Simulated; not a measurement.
Take LiTaO$_{3}$ (space group R3c, No. 161) as the base.

```xyz
10
Lattice="2.5683 1.4828 4.6003 -2.5683 1.4828 4.6003 0.0000 -2.9656 4.6003" Properties=species:S:1:pos:R:3 pbc="T T T"
Li     0.0000     0.0000     9.7272
Li     0.0000     0.0000     2.8268
Ta     0.0000     0.0000    13.6334
Ta     0.0000     0.0000     6.7329
O     -0.6404     1.4369     8.0829
O      1.5646    -0.1638     8.0829
O     -0.9242    -1.2731     8.0829
O      1.0037     1.3190     5.7827
O      0.6404    -1.5287     5.7827
O     -1.6442     0.2097     5.7827
```

Cartesian axes are those of the cell as printed.

All numbers come from r2SCAN, PAW, 500 eV (scalar-relativistic without spin-orbit coupling).

Strains are applied to the cell and any free atomic positions relax; under stress the whole cell relaxes.

One change was made to it. Results:

| quantity | base | after |
|---|---|---|
| energy relative to the base (free energy F) | 0 meV/atom | +1.3 meV/atom |
| volume per atom | 10.51 Å³ | 10.45 Å³ |

What was done to the base?
(A) tensor shear ε_yz = −3.95 %
(B) tensor shear ε_xz = +1.59 %
(C) strain tensor (xx, yy, zz, yz, xz, xy) = (+0.36, −1.48, −0.49, −0.20, −0.81, +0.39) %
(D) uniaxial stress, 3 GPa compression along z

D, uniaxial stress, 3 GPa compression along z. For comparison, the energy relative to the base in the other runs: strain tensor (xx, yy, zz, yz, xz, xy) = (+0.36, −1.48, −0.49, −0.20, −0.81, +0.39) % gives +3.4 meV/atom; tensor shear ε_xz = +1.59 % gives +3.2 meV/atom; tensor shear ε_yz = −3.95 % gives +21 meV/atom.

Beyond what the load breaks, stability against distortions was not tested.
